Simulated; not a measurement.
Adsorption energy and surface dipole of F on the 1x1 (100) surface of monoclinic ZrO2 (cut with top plane 2 O), one in a 1x1 cell, started at the site 'bridge O-O (span 5.2 Å)', worked from the runs' numbers; total energies count from the potentials' own zero.

Host crystal: monoclinic ZrO2, with a band gap (PBE, scalar-relativistic without spin-orbit coupling).

These are PBE (plane waves to 420 eV, PAW) values and carry that method's errors.

Set-up: 25 atoms, 9.4 Å thick at the start under the adsorbate (thin: gaps and levels are the slab's own); mesh 4x4x1; 0.01 eV smearing; dipole correction on; 12 atoms held, the rest relaxed; no symmetry held; spin-polarised, ending with about 1.0 μB a cell, a value that depends on the mesh; orders that need a larger cell were not tried, no spin-orbit, no U, no dispersion correction. The slab shows no gap over 0.04 eV on its mesh. At the end it is bonded to Zr. In PBE it is, or lies within 0.03 eV of, the lowest of the starts that converged.

```csv
quantity,value
slab with the adsorbate,-43394.538 eV
"clean slab, same cell and mesh",-42587.328 eV
"reference, ½ F2(g)",-805.593 eV
area of the cell,28.19 Å²
change of the step from the bottom to the top vacuum level,1.520 eV
```

**Question.** What is the adsorption energy against this reference?

**Answer.** E(slab + adsorbate) − E(slab) − E(reference) = -1.62 eV, so in this state the adsorbate is more stable than in the reference, at a coverage of 3.55 a nm².

**Question.** What dipole does adsorption add to the slab along the outward normal (Helmholtz relation, ε₀ = 0.005526 e/(V·Å))?

**Answer.** p = −ε₀·A·ΔV = -0.237 e·Å = -1.14 D; its negative end points to the vacuum, which raises the vacuum level.
